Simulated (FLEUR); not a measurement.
FLEUR run on Sn (I4_1/amd, 2 atoms in the cell): self-consistent single point.

Method of the run: PBEsol, all-electron FLAPW (FLEUR), scalar-relativistic valence run with FLEUR.

```yaml
crystal:
  lattice:
    - [-2.99512, 2.99512, 1.62921]
    - [2.99512, -2.99512, 1.62921]
    - [2.99512, 2.99512, -1.62921]
  atoms:
    - { symbol: Sn, position: [0.75000, 0.25000, 0.50000] }
    - { symbol: Sn, position: [0.00000, 0.00000, 0.00000] }
```

Reference input (self-consistent single point, DFT, PBE, all-electron FLAPW (FLEUR), scalar-relativistic valence): Kmax = 3.8 1/bohr; GmaxXC = 15.2 1/bohr; xcFunctional = pbe; jspins = 1; l_soc = F; mode = gauss; fermiSmearingEnergy = 0.00183747 Htr; mesh (inpgen div1-3) = 8 8 8; inpgen gamma flag = true; Gmax = 15.2 1/bohr; numbands = 0; maxIterBroyd = 25. This run's input differs from it in these lines:

```diff
@@ -14,2 +14,3 @@
 &comp jspins=1 /
+&exco xctyp='PBEs' /
 &kpt div1=8 div2=8 div3=8 gamma=t /
@@ -26,3 +27,3 @@
       <coreElectrons ctail="T" frcor="F" kcrel="0" coretail_lmax="0"/>
-      <xcFunctional name="pbe" relativisticCorrections="F"/>
+      <xcFunctional name="PBEs" relativisticCorrections="F"/>
       <magnetism jspins="1"/>
```

Output (repeated stretches shortened):

```
 Iteration:     1   Distance:       2.94513581 me/bohr^3
 Iteration:     2   Distance:       2.75638248 me/bohr^3
 Iteration:     3   Distance:       1.23332450 me/bohr^3
 Iteration:     4   Distance:       0.12162708 me/bohr^3
 Iteration:     5   Distance:       0.10882123 me/bohr^3
   [... 3 lines left out ...]
 Iteration:     9   Distance:       0.00015453 me/bohr^3
 Iteration:    10   Distance:       0.00010623 me/bohr^3
 Iteration:    11   Distance:       0.00001701 me/bohr^3
 Iteration:    12   Distance:       0.00000443 me/bohr^3
 Run finished successfully
 Stop message:
   Structural relaxation: Done

[file out, last iteration]
             iter=     13
[...]
          total density-effective poten   -2.0462611277E+04
          total charge density-energy d   -3.2516047202E+02
 Updated energy parameters for spin:           1
[...]
 fermi energy and band-weighting factors:

[...]
FERMIE:
          first approx. to ef    (T=0)  :   0.242310 htr   (energy of the highest occ. eigenvalue)
          number of occ. states  (T=0)  :        826
          first approx. to seigv (T=0)  : -10.090547 htr
          sum of weights of occ. states :  14.015625
          sum of semicore charge        :   0.000000 e
          fermi energy=   0.24240 har   work function=  -6.59591 ev
          number of valence electrons=  28.00000
     band-weighting factor for spin=    1
   [... lines left out ...]
          total moment                 =     0.00000
 Direct bandgap for spin            1 :    2.1936932042020074E-002  Htr
   [... lines left out ...]
 ---->    (input%tkb*entropy) TS=              0.0000000000 htr
 ---->    free energy=                    -12352.8006378759 htr
      extrapolation for T->0
 ---->    total electron energy=          -12352.8006378759 htr
 ***** TOTAL FORCES ON ATOMS *****
 TOTAL FORCE FOR ATOM TYPE=  1  X=  2.830   Y=  0.000   Z= -0.770
                       FX_TOT= 0.000000 FY_TOT= 0.000000 FZ_TOT= 0.000000
 Structural relaxation: Done
```

The run converged in 12 iterations. FLEUR gives forces in its relaxation mode, with a further iteration, so its stop message speaks of a relaxation. 

The starting cell comes from a database of computed structures (which also holds hypothetical and non-ambient phases and stackings), without a prior relaxation at this level. Its lattice was rescaled by a random factor within 2.5 % of one. Values depend on the basis (sphere radii, cutoffs, local orbitals), which need not be converged. The log's line on a gap gives a spacing of levels on this mesh, which the program prints for metals too. With Gaussian smearing (mode = gauss) the program prints TS = 0, so the log's "free energy" is the internal energy.

Cost on one core of a shared machine: roughly 70 s.
